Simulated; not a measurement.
Start of a relaxation of GaN/ZnO (001) superlattice on ZnO, mixed-anion interfaces in a 2x1 pattern (GaN and ZnO held in this type, which need not be the stable form):

```yaml
crystal:
  lattice:
    - [6.53121, 0.00000, 0.00000]
    - [0.00000, 3.26561, 0.00000]
    - [0.00000, 0.00000, 27.30194]
  atoms:
    - { symbol: O, position: [0.25000, 0.00000, 0.00000] }
    - { symbol: N, position: [0.75000, 0.00000, 0.00000] }
    - { symbol: Ga, position: [0.25000, 0.50000, 0.04105] }
    - { symbol: Ga, position: [0.75000, 0.50000, 0.04105] }
    - { symbol: N, position: [0.00000, 0.50000, 0.08209] }
    - { symbol: N, position: [0.50000, 0.50000, 0.08209] }
    - { symbol: Ga, position: [0.00000, 0.00000, 0.12314] }
    - { symbol: Ga, position: [0.50000, 0.00000, 0.12314] }
    - { symbol: N, position: [0.25000, 0.00000, 0.16418] }
    - { symbol: N, position: [0.75000, 0.00000, 0.16418] }
    - { symbol: Ga, position: [0.25000, 0.50000, 0.20523] }
    - { symbol: Ga, position: [0.75000, 0.50000, 0.20523] }
    - { symbol: N, position: [0.00000, 0.50000, 0.24627] }
    - { symbol: N, position: [0.50000, 0.50000, 0.24627] }
    - { symbol: Ga, position: [0.00000, 0.00000, 0.28732] }
    - { symbol: Ga, position: [0.50000, 0.00000, 0.28732] }
    - { symbol: N, position: [0.25000, 0.00000, 0.32836] }
    - { symbol: N, position: [0.75000, 0.00000, 0.32836] }
    - { symbol: Ga, position: [0.25000, 0.50000, 0.36941] }
    - { symbol: Ga, position: [0.75000, 0.50000, 0.36941] }
    - { symbol: N, position: [0.00000, 0.50000, 0.41046] }
    - { symbol: N, position: [0.50000, 0.50000, 0.41046] }
    - { symbol: Ga, position: [0.00000, 0.00000, 0.45150] }
    - { symbol: Ga, position: [0.50000, 0.00000, 0.45150] }
    - { symbol: O, position: [0.25000, 0.00000, 0.49255] }
    - { symbol: N, position: [0.75000, 0.00000, 0.49255] }
    - { symbol: Zn, position: [0.25000, 0.50000, 0.53483] }
    - { symbol: Zn, position: [0.75000, 0.50000, 0.53483] }
    - { symbol: O, position: [0.00000, 0.50000, 0.57712] }
    - { symbol: O, position: [0.50000, 0.50000, 0.57712] }
    - { symbol: Zn, position: [0.00000, 0.00000, 0.61941] }
    - { symbol: Zn, position: [0.50000, 0.00000, 0.61941] }
    - { symbol: O, position: [0.25000, 0.00000, 0.66170] }
    - { symbol: O, position: [0.75000, 0.00000, 0.66170] }
    - { symbol: Zn, position: [0.25000, 0.50000, 0.70399] }
    - { symbol: Zn, position: [0.75000, 0.50000, 0.70399] }
    - { symbol: O, position: [0.00000, 0.50000, 0.74627] }
    - { symbol: O, position: [0.50000, 0.50000, 0.74627] }
    - { symbol: Zn, position: [0.00000, 0.00000, 0.78856] }
    - { symbol: Zn, position: [0.50000, 0.00000, 0.78856] }
    - { symbol: O, position: [0.25000, 0.00000, 0.83085] }
    - { symbol: O, position: [0.75000, 0.00000, 0.83085] }
    - { symbol: Zn, position: [0.25000, 0.50000, 0.87314] }
    - { symbol: Zn, position: [0.75000, 0.50000, 0.87314] }
    - { symbol: O, position: [0.00000, 0.50000, 0.91542] }
    - { symbol: O, position: [0.50000, 0.50000, 0.91542] }
    - { symbol: Zn, position: [0.00000, 0.00000, 0.95771] }
    - { symbol: Zn, position: [0.50000, 0.00000, 0.95771] }
```

The numbers are results of PBE (plane waves to 420 eV, PAW), not measurements. Spin–orbit coupling is left out. Its k-point mesh 4×7×1, Fermi–Dirac width 0.01 eV.

Held fixed: cell quantities a, b, angles; free forces relaxed under 0.025 eV/Å.

Q: What does it relax into, and how much energy is released?

A: The energy falls by 0.470 eV, and the end has space group Pmm2, which the start had and the run cannot lower.

```yaml
crystal:
  lattice:
    - [6.53121, 0.00000, 0.00000]
    - [0.00000, 3.26561, 0.00000]
    - [0.00000, 0.00000, 27.32493]
  atoms:
    - { symbol: O, position: [0.25000, 0.00000, 0.00337] }
    - { symbol: N, position: [0.75000, 0.00000, 0.00251] }
    - { symbol: Ga, position: [0.25000, 0.50000, 0.04358] }
    - { symbol: Ga, position: [0.75000, 0.50000, 0.04007] }
    - { symbol: N, position: [0.00107, 0.50000, 0.08271] }
    - { symbol: N, position: [0.49893, 0.50000, 0.08271] }
    - { symbol: Ga, position: [0.00022, 0.00000, 0.12355] }
    - { symbol: Ga, position: [0.49978, 0.00000, 0.12355] }
    - { symbol: N, position: [0.25000, 0.00000, 0.16479] }
    - { symbol: N, position: [0.75000, 0.00000, 0.16428] }
    - { symbol: Ga, position: [0.25000, 0.50000, 0.20555] }
    - { symbol: Ga, position: [0.75000, 0.50000, 0.20533] }
    - { symbol: N, position: [0.99939, 0.50000, 0.24640] }
    - { symbol: N, position: [0.50061, 0.50000, 0.24640] }
    - { symbol: Ga, position: [0.99990, 0.00000, 0.28731] }
    - { symbol: Ga, position: [0.50010, 0.00000, 0.28731] }
    - { symbol: N, position: [0.25000, 0.00000, 0.32801] }
    - { symbol: N, position: [0.75000, 0.00000, 0.32852] }
    - { symbol: Ga, position: [0.25000, 0.50000, 0.36900] }
    - { symbol: Ga, position: [0.75000, 0.50000, 0.36940] }
    - { symbol: N, position: [0.00274, 0.50000, 0.41014] }
    - { symbol: N, position: [0.49726, 0.50000, 0.41014] }
    - { symbol: Ga, position: [0.98949, 0.00000, 0.45085] }
    - { symbol: Ga, position: [0.51051, 0.00000, 0.45085] }
    - { symbol: O, position: [0.25000, 0.00000, 0.48940] }
    - { symbol: N, position: [0.75000, 0.00000, 0.49132] }
    - { symbol: Zn, position: [0.25000, 0.50000, 0.53639] }
    - { symbol: Zn, position: [0.75000, 0.50000, 0.53260] }
    - { symbol: O, position: [0.00240, 0.50000, 0.57707] }
    - { symbol: O, position: [0.49760, 0.50000, 0.57707] }
    - { symbol: Zn, position: [0.00016, 0.00000, 0.61935] }
    - { symbol: Zn, position: [0.49984, 0.00000, 0.61935] }
    - { symbol: O, position: [0.25000, 0.00000, 0.66188] }
    - { symbol: O, position: [0.75000, 0.00000, 0.66133] }
    - { symbol: Zn, position: [0.25000, 0.50000, 0.70402] }
    - { symbol: Zn, position: [0.75000, 0.50000, 0.70367] }
    - { symbol: O, position: [0.99914, 0.50000, 0.74613] }
    - { symbol: O, position: [0.50086, 0.50000, 0.74613] }
    - { symbol: Zn, position: [0.99926, 0.00000, 0.78834] }
    - { symbol: Zn, position: [0.50074, 0.00000, 0.78834] }
    - { symbol: O, position: [0.25000, 0.00000, 0.83014] }
    - { symbol: O, position: [0.75000, 0.00000, 0.83115] }
    - { symbol: Zn, position: [0.25000, 0.50000, 0.87231] }
    - { symbol: Zn, position: [0.75000, 0.50000, 0.87334] }
    - { symbol: O, position: [0.00389, 0.50000, 0.91524] }
    - { symbol: O, position: [0.49611, 0.50000, 0.91524] }
    - { symbol: Zn, position: [0.98480, 0.00000, 0.95751] }
    - { symbol: Zn, position: [0.51520, 0.00000, 0.95751] }
```
